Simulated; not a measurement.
Start from SnS2 in the CdI2 type structure (space group P-3m1, No. 164; a = 3.6694 Å, c = 5.8062 Å; layered, stacked along the Cartesian z axis). Axes: x lies along a and z along c of the hexagonal cell.

(Cell as relaxed with PBE-D3(BJ).)

Levels (PAW): PBE-D3(BJ) (420 eV, no SOC); r2SCAN+rVV10 (500 eV, scalar-relativistic without spin-orbit coupling).

Each level relaxes its own structure.

```tsv
base	PBE-D3(BJ)	r2SCAN+rVV10
volume per atom	22.57 Å³	23.07 Å³
lattice parameter a	3.669 Å	3.661 Å
band gap	1.27 eV	1.76 eV
```

Perturbation: the cell is compressed by 5.64 % along x with no lateral relaxation, atoms relaxed at fixed cell.

```tsv
quantity	PBE-D3(BJ)	r2SCAN+rVV10
band gap	1.04 eV	___
stress (xx, yy, zz, yz, xz, xy; compression positive)	(8.77, 1.93, 0.86, -0.21, 0.00, 0.00) GPa	___
shift of the gap caused by the change	-0.23 eV	___
smallest direct gap	1.89 eV	___
```

### Question
Given the PBE-D3(BJ) results, estimate those of r2SCAN+rVV10.

### Answer

- band gap, r2SCAN+rVV10: 1.41 eV
- stress (xx, yy, zz, yz, xz, xy; compression positive), r2SCAN+rVV10: (9.49, 2.12, 0.74, -0.14, 0.00, 0.00) GPa
- shift of the gap caused by the change, r2SCAN+rVV10: -0.35 eV
- smallest direct gap, r2SCAN+rVV10: 2.25 eV

PBE-D3(BJ)'s band gap lies 0.37 eV below r2SCAN+rVV10's; PBE-D3(BJ)'s shift of the gap caused by the change lies 0.12 eV above r2SCAN+rVV10's; PBE-D3(BJ)'s smallest direct gap lies 0.36 eV below r2SCAN+rVV10's. Neither level is exact; r2SCAN+rVV10 is the comparison here, not a measurement.

The cells carry an imposed strain or load. Stability against distortions was not tested.
